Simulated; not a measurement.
# Nb, response to strain

The parent structure is Nb in the bcc (W type) structure (space group Im-3m, No. 229; a = 3.2729 Å; relaxed with 0.1 eV smearing). Axes: x, y, z lie along the cube axes.

Strains are applied to the cell and any free atomic positions relax; under biaxial strain the out-of-plane vector relaxes too.

All numbers come from DFT with PBEsol, PAW potentials and a 420 eV plane-wave cutoff, spin-orbit coupling left out.

Notes on the quantities. pressure: mean of the normal stresses, compression positive.

```csv
change,pressure,ratio −ε⊥/ε∥
base,0.0 GPa,–
"biaxial strain −2.50 %, plane normal [001], relaxed out of plane",4.8 GPa,1.07
"biaxial strain −2.00 %, plane normal [001], relaxed out of plane",3.8 GPa,1.06
"biaxial strain −1.50 %, plane normal [001], relaxed out of plane",2.8 GPa,1.06
"biaxial strain −1.00 %, plane normal [001], relaxed out of plane",1.8 GPa,1.06
"biaxial strain −0.50 %, plane normal [001], relaxed out of plane",0.9 GPa,–
"biaxial strain +0.50 %, plane normal [001], relaxed out of plane",-0.8 GPa,–
"biaxial strain +2.00 %, plane normal [001], relaxed out of plane",-2.9 GPa,1.11
"biaxial strain +2.50 %, plane normal [001], relaxed out of plane",?,1.11
"biaxial strain +3.00 %, plane normal [001], relaxed out of plane",-4.1 GPa,1.11
```

Task: Some entries are withheld; estimate them.

Result: 
- biaxial strain +2.50 %, plane normal [001], relaxed out of plane, pressure: -3.5 GPa

No phonon test of stability was made. The final runs are not spin-polarised.
